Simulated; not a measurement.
**A computed series for InP: response to strain**

Base system: InP in the zinc blende structure (space group F-43m, No. 216; a = 5.8784 Å). Axes: x, y, z lie along the cube axes.

Strains are applied to the cell and any free atomic positions relax; under biaxial strain the out-of-plane vector relaxes too.

Computed with plane-wave PAW DFT at the PBEsol level (unnamed code 420 eV), spin-orbit coupling left out.

Candidates:
(a) biaxial strain +0.42 %, plane normal [111], relaxed out of plane
(b) biaxial strain −2.50 %, plane normal [111], relaxed out of plane
(c) biaxial strain +0.83 %, plane normal [111], relaxed out of plane
(d) biaxial strain −1.67 %, plane normal [111], relaxed out of plane
(e) biaxial strain +1.25 %, plane normal [111], relaxed out of plane

### Question
Order them by out-of-plane strain, highest first.

### Answer
(b) biaxial strain −2.50 %, plane normal [111], relaxed out of plane (+1.59 %), (d) biaxial strain −1.67 %, plane normal [111], relaxed out of plane (+1.04 %), (a) biaxial strain +0.42 %, plane normal [111], relaxed out of plane (-0.25 %), (c) biaxial strain +0.83 %, plane normal [111], relaxed out of plane (-0.50 %), (e) biaxial strain +1.25 %, plane normal [111], relaxed out of plane (-0.75 %)

Whether these cells are dynamically stable was not tested.
